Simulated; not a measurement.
Consider Ta in the bcc (W type) structure (space group Im-3m, No. 229; relaxed with 0.1 eV smearing).

```yaml
crystal:
  lattice:
    - [-1.66023, 1.66023, 1.66023]
    - [1.66023, -1.66023, 1.66023]
    - [1.66023, 1.66023, -1.66023]
  atoms:
    - { symbol: Ta, position: [0.00000, 0.00000, 0.00000] }
```

Cartesian axes are those of the cell as printed.

Method: PBE (PAW, no spin-orbit coupling).

Modification: the cell is stretched by 1.50 % along z with no lateral relaxation, atoms relaxed at fixed cell.

Q: Predict the stress tensor and what it implies for the stiffness.

A: Stress of the strained cell less that of the base (GPa, compression positive):
```
   -2.3     0.0     0.0
    0.0    -2.3     0.0
    0.0     0.0    -3.8
```

Then −Δσ_ii/ε with ε = 0.0150 gives secant stiffness values (nonlinear terms included at this strain): C33 ≈ 251 GPa, C13 ≈ 154 GPa and C23 ≈ 154 GPa.

No phonon test of stability was made. All final runs are without spin polarisation.
